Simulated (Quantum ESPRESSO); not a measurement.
Input and output of a self-consistent single point for SrMg₂ (R-3m, 6 atoms in the cell) (Quantum ESPRESSO)

Level of theory: PBEsol, GBRV 1.5 ultrasoft (PBESOL) pseudopotentials (plane waves; Quantum ESPRESSO).

Input as run:

```fortran
&CONTROL
  calculation = 'scf'
  prefix = 'scf'
  outdir = './work'
  pseudo_dir = './'
  verbosity = 'high'
  tprnfor = .true.
  tstress = .true.
/
&SYSTEM
  ibrav = 5
  celldm(1) = 12.2732432428
  celldm(4) = 0.523177367399
  nat = 6
  ntyp = 2
  ecutwfc = 40
  ecutrho = 200
  occupations = 'smearing'
  smearing = 'methfessel-paxton'
  degauss = 0.0073499
/
&ELECTRONS
  conv_thr = 1.0d-8
/
ATOMIC_SPECIES
Sr    87.6200  sr_pbesol_v1.uspp.F.UPF
Mg    24.3050  mg_pbesol_v1.4.uspp.F.UPF
ATOMIC_POSITIONS {crystal}
Sr    0.1247400000    0.1247400000    0.1247400000
Sr    0.8752600000    0.8752600000    0.8752600000
Mg    0.0000000000    0.5000000000    0.5000000000
Mg    0.5000000000    0.0000000000    0.5000000000
Mg    0.5000000000    0.5000000000    0.0000000000
Mg    0.5000000000    0.5000000000    0.5000000000
K_POINTS {automatic}
5 5 5  0 0 0
```

Output (repeated stretches shortened):

```
     G-vector sticks info
     --------------------
     sticks:   dense  smooth     PW     G-vecs:    dense   smooth      PW
     Sum        2039    1635    475                60207    43067    6759

     bravais-lattice index     =            5
     lattice parameter (alat)  =      12.2732  a.u.
     unit-cell volume          =    1261.0298 (a.u.)^3
     number of atoms/cell      =            6
     number of atomic types    =            2
     number of electrons       =        60.00
     number of Kohn-Sham states=           36
     kinetic-energy cutoff     =      40.0000  Ry
     charge density cutoff     =     200.0000  Ry
     scf convergence threshold =      1.0E-08
     mixing beta               =       0.7000
     number of iterations used =            8  plain     mixing
     Exchange-correlation= SLA  PW   PSX  PSC
                           (   1   4  10   8   0   0   0)

     crystal axes: (cart. coord. in units of alat)
               a(1) = (   0.488274  -0.281905   0.825905 )
               a(2) = (   0.000000   0.563810   0.825905 )
               a(3) = (  -0.488274  -0.281905   0.825905 )

     reciprocal axes: (cart. coord. in units 2 pi/alat)
               b(1) = (  1.024016 -0.591216  0.403598 )
               b(2) = (  0.000000  1.182431  0.403598 )
               b(3) = ( -1.024016 -0.591216  0.403598 )

     ./sr_pbesol_v1.uspp.F.UPF
     Pseudo is Ultrasoft + core correction, Zval = 10.0
     Using radial grid of  883 points,  6 beta functions with:
     Q(r) pseudized with  6 coefficients,  rinner =    1.400   1.400   1.400
                                                       1.400   1.400

     ./mg_pbesol_v1.4.uspp.F.UPF
     Pseudo is Ultrasoft, Zval = 10.0
     Using radial grid of  821 points,  7 beta functions with:
     Q(r) pseudized with  8 coefficients,  rinner =    1.200   1.200   1.200
                                                       1.200   1.200

   [... lines left out ...]

   Crystallographic axes

     site n.     atom                  positions (cryst. coord.)
         1        Sr     tau(   1) = (  0.1247400  0.1247400  0.1247400  )
         2        Sr     tau(   2) = (  0.8752600  0.8752600  0.8752600  )
         3        Mg     tau(   3) = (  0.0000000  0.5000000  0.5000000  )
         4        Mg     tau(   4) = (  0.5000000  0.0000000  0.5000000  )
         5        Mg     tau(   5) = (  0.5000000  0.5000000  0.0000000  )
         6        Mg     tau(   6) = (  0.5000000  0.5000000  0.5000000  )

     number of k points=    19  Methfessel-Paxton smearing, width (Ry)=  0.0073
                       cart. coord. in units 2pi/alat
        k(    1) = (   0.0000000   0.0000000   0.0000000), wk =   0.0160000
        k(    2) = (  -0.2048031  -0.1182431   0.0807196), wk =   0.0960000
        k(    3) = (  -0.4096062  -0.2364863   0.1614392), wk =   0.0960000
   [... 16 lines left out ...]

     Dense  grid:    60207 G-vectors     FFT dimensions: (  60,  60,  60)

     Smooth grid:    43067 G-vectors     FFT dimensions: (  50,  50,  50)

     Initial potential from superposition of free atoms

     starting charge      58.7376, renormalised to      60.0000

     negative rho (up, down):  1.283E-01 0.000E+00
     Self-consistent Calculation

     iteration #  1     ecut=    40.00 Ry     beta= 0.70
     Davidson diagonalization with overlap

---- Real-time Memory Report at c_bands before calling an iterative solver
           261 MiB given to the printing process from OS
           112 MiB allocation reported by mallinfo(arena+hblkhd)
------------------
     ethr =  1.00E-02,  avg # of iterations =  5.2

     Threshold (ethr) on eigenvalues was too large:
     Diagonalizing with lowered threshold

     Davidson diagonalization with overlap

---- Real-time Memory Report at c_bands before calling an iterative solver
           334 MiB given to the printing process from OS
           128 MiB allocation reported by mallinfo(arena+hblkhd)
------------------
     ethr =  6.98E-04,  avg # of iterations =  1.7

     negative rho (up, down):  1.260E-01 0.000E+00

     total energy              =    -640.54549618 Ry
     estimated scf accuracy    <       0.40707804 Ry

     iteration #  2     ecut=    40.00 Ry     beta= 0.70
     Davidson diagonalization with overlap

   [... lines left out ...]
     estimated scf accuracy    <       0.00176624 Ry

   [... 4 blocks of this kind left out ...]

     iteration #  8     ecut=    40.00 Ry     beta= 0.70
     Davidson diagonalization with overlap

---- Real-time Memory Report at c_bands before calling an iterative solver
           353 MiB given to the printing process from OS
           147 MiB allocation reported by mallinfo(arena+hblkhd)
------------------
     ethr =  3.14E-10,  avg # of iterations =  3.9

     negative rho (up, down):  1.301E-01 0.000E+00

     total energy              =    -640.62837352 Ry
     estimated scf accuracy    <       0.00000002 Ry

     iteration #  9     ecut=    40.00 Ry     beta= 0.70
     Davidson diagonalization with overlap

---- Real-time Memory Report at c_bands before calling an iterative solver
           355 MiB given to the printing process from OS
           149 MiB allocation reported by mallinfo(arena+hblkhd)
------------------
     ethr =  3.21E-11,  avg # of iterations =  2.0

     negative rho (up, down):  1.301E-01 0.000E+00
     End of self-consistent calculation

          k = 0.0000 0.0000 0.0000 (  5373 PWs)   bands (ev):

   -70.0405 -70.0247 -70.0231 -70.0231 -37.0090 -37.0015 -37.0015 -36.9959
   -36.9896 -36.9896 -36.9798 -36.9798 -36.9794 -36.9774 -36.9756 -36.9756
   -30.2918 -30.2624 -12.3919 -12.3919 -12.3667 -12.2604 -12.2580 -12.2580
    -0.0095   4.5575   4.8890   4.9644   5.0979   5.0979   5.1238   5.1238
     5.4334   5.4334   6.7613   8.3502

     occupation numbers
     1.0000   1.0000   1.0000   1.0000   1.0000   1.0000   1.0000   1.0000
     1.0000   1.0000   1.0000   1.0000   1.0000   1.0000   1.0000   1.0000
     1.0000   1.0000   1.0000   1.0000   1.0000   1.0000   1.0000   1.0000
     1.0000   1.0000   1.0000   1.0000   1.0000   1.0000   1.0000   1.0000
     1.0279   1.0279  -0.0000  -0.0000

          k =-0.2048-0.1182 0.0807 (  5392 PWs)   bands (ev):

   -70.0405 -70.0245 -70.0232 -70.0231 -37.0079 -37.0015 -37.0012 -36.9951
   -36.9895 -36.9885 -36.9807 -36.9799 -36.9794 -36.9782 -36.9770 -36.9759
   -30.2896 -30.2646 -12.3977 -12.3922 -12.3730 -12.2594 -12.2542 -12.2523
     0.2295   3.4375   4.4155   4.5749   4.5941   5.2403   5.3335   5.8628
     6.0108   6.2855   7.5574   7.8633

     occupation numbers
     1.0000   1.0000   1.0000   1.0000   1.0000   1.0000   1.0000   1.0000
     1.0000   1.0000   1.0000   1.0000   1.0000   1.0000   1.0000   1.0000
     1.0000   1.0000   1.0000   1.0000   1.0000   1.0000   1.0000   1.0000
     1.0000   1.0000   1.0000   1.0000   1.0000   1.0001   1.0073  -0.0000
    -0.0000  -0.0000  -0.0000  -0.0000

   [... 17 blocks of this kind left out ...]

     the Fermi energy is     5.5363 ev

!    total energy              =    -640.62837352 Ry
     estimated scf accuracy    <          5.3E-09 Ry
     smearing contrib. (-TS)   =      -0.00006586 Ry
     internal energy E=F+TS    =    -640.62830766 Ry

     The total energy is F=E-TS. E is the sum of the following terms:
     one-electron contribution =    -487.49881836 Ry
     hartree contribution      =     237.57037467 Ry
     xc contribution           =    -102.42863406 Ry
     ewald contribution        =    -288.27122991 Ry

     convergence has been achieved in   9 iterations

     negative rho (up, down):  1.301E-01 0.000E+00

     Forces acting on atoms (cartesian axes, Ry/au):

     atom    1 type  1   force =    -0.00000000   -0.00000000   -0.00044992
     atom    2 type  1   force =     0.00000000    0.00000000    0.00044992
     atom    3 type  2   force =     0.00000000    0.00000000    0.00000000
     atom    4 type  2   force =     0.00000000    0.00000000    0.00000000
     atom    5 type  2   force =     0.00000000    0.00000000   -0.00000000
     atom    6 type  2   force =     0.00000000    0.00000000    0.00000000

     Total force =     0.000636     Total SCF correction =     0.000077
     SCF correction compared to forces is large: reduce conv_thr to get better values

     negative rho (up, down):  1.301E-01 0.000E+00
          total   stress  (Ry/bohr**3)                   (kbar)     P=       -5.83
  -0.00000652   0.00000000   0.00000000           -0.96        0.00        0.00
  -0.00000000  -0.00000652  -0.00000000           -0.00       -0.96       -0.00
   0.00000000  -0.00000000  -0.00010595            0.00       -0.00      -15.59

   JOB DONE.
```

The run converged in 9 iterations.

The starting cell comes from a database of computed structures (which also holds hypothetical and non-ambient phases and stackings), without a prior relaxation at this level. Its lattice was rescaled by a random factor within 2.5 % of one.

Cost on one core of a shared machine: roughly 2 min.
